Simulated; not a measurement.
Starting geometry of a relaxation of a model of amorphous Ta$_{24}$B$_{8}$O$_{16}$, as a machine-learned potential (CHGNet) left it. It is a model cell: composition and starting density were chosen by hand, and all elements were melted together. Formal charges leave 112 electrons over.

```
CELL_PARAMETERS angstrom
      8.45951     0.00000     0.00000
      0.00000     8.45951     0.00000
      0.00000     0.00000     8.45951
ATOMIC_POSITIONS crystal
  Ta 0.38848 0.22268 0.60976
  Ta 0.82189 0.92134 0.12876
  Ta 0.71448 0.64340 0.28872
  Ta 0.34854 0.51388 0.28119
  Ta 0.28609 0.35269 0.96100
  Ta 0.04905 0.57657 0.08306
  Ta 0.77065 0.08483 0.81617
  Ta 0.70439 0.21361 0.39487
  Ta 0.40895 0.20291 0.23659
  Ta 0.07445 0.86238 0.37825
  Ta 0.60858 0.38859 0.02578
  Ta 0.08952 0.17488 0.78954
  Ta 0.80583 0.44998 0.67158
  Ta 0.32079 0.72943 0.96380
  Ta 0.91036 0.25159 0.11251
  Ta 0.49913 0.89084 0.22296
  Ta 0.60604 0.77851 0.81613
  Ta 0.15323 0.04412 0.11219
  Ta 0.43710 0.05570 0.91198
  Ta 0.36668 0.85670 0.58754
  Ta 0.18773 0.52829 0.71437
  Ta 0.74383 0.89248 0.50578
  Ta 0.08806 0.24881 0.42917
  Ta 0.03993 0.84994 0.76739
  B  0.17135 0.03289 0.57972
  B  0.95841 0.04577 0.57233
  B  0.50623 0.03879 0.45172
  B  0.91555 0.06420 0.33971
  B  0.28848 0.03104 0.39659
  B  0.15573 0.33930 0.19159
  B  0.56305 0.01739 0.66588
  B  0.64593 0.12673 0.10059
  O  0.97676 0.59175 0.82023
  O  0.74681 0.64062 0.53506
  O  0.32158 0.44772 0.51007
  O  0.82265 0.31538 0.87188
  O  0.82739 0.83463 0.89430
  O  0.51144 0.63152 0.11556
  O  0.61370 0.35334 0.59054
  O  0.00588 0.44806 0.55132
  O  0.81059 0.51003 0.09998
  O  0.95656 0.65771 0.29604
  O  0.14139 0.71130 0.55872
  O  0.40625 0.65248 0.72244
  O  0.22393 0.70689 0.20153
  O  0.46959 0.70136 0.40271
  O  0.58903 0.42857 0.29832
  O  0.66199 0.54856 0.84115
```

The numbers are results of PBE, scalar-relativistic without spin-orbit coupling (plane waves to 420 eV, PAW), not measurements. Sampling: one k-point at (1/4, 1/4, 1/4); Fermi-Dirac width 0.1 eV; no spin polarisation. The cell may change its volume and shape.

Neighbours within Ta-Ta 3.12 Å, Ta-B 2.49 Å, Ta-O 2.82 Å, B-B 1.97 Å, B-O 1.80 Å, O-O 1.58 Å count as bonded. Two cations that share two anions don't count as bonded, nor two that share one unless they lie closer than Ta-Ta 3.04 Å, Ta-B 2.42 Å, B-B 1.80 Å.

**Question.** What does the relaxation do?

**Answer.** The energy falls by 102 meV/atom in 41 steps, and the largest force component goes from 2.93 to 0.023 eV/Å. Self-consistency was reached. The volume changes by +2.4 %, to 619.9 Å³ (the energy change holds a step of up to some meV/atom where a fresh plane-wave basis is taken at the new cell). Stress components of up to 0.1 GPa stay. Mean coordination at one set of cut-offs (metal atoms count anions alone where O, N, F or Cl are present): Ta 2.62 to 2.62, B 6.25 to 6.12, O 3.94 to 3.94.

**Question.** Which 6 atoms move most, and how (Å, apart from the cell's own change and a common shift)?

**Answer.** 
| atom | dx | dy | dz |
|---|---|---|---|
| O42 | -0.36 | 0.54 | -0.60 |
| O39 | 0.73 | -0.01 | -0.24 |
| O40 | 0.11 | -0.44 | 0.50 |
| Ta13 | 0.01 | 0.59 | -0.09 |
| O34 | 0.12 | -0.06 | -0.52 |
| O47 | -0.29 | -0.02 | -0.40 |
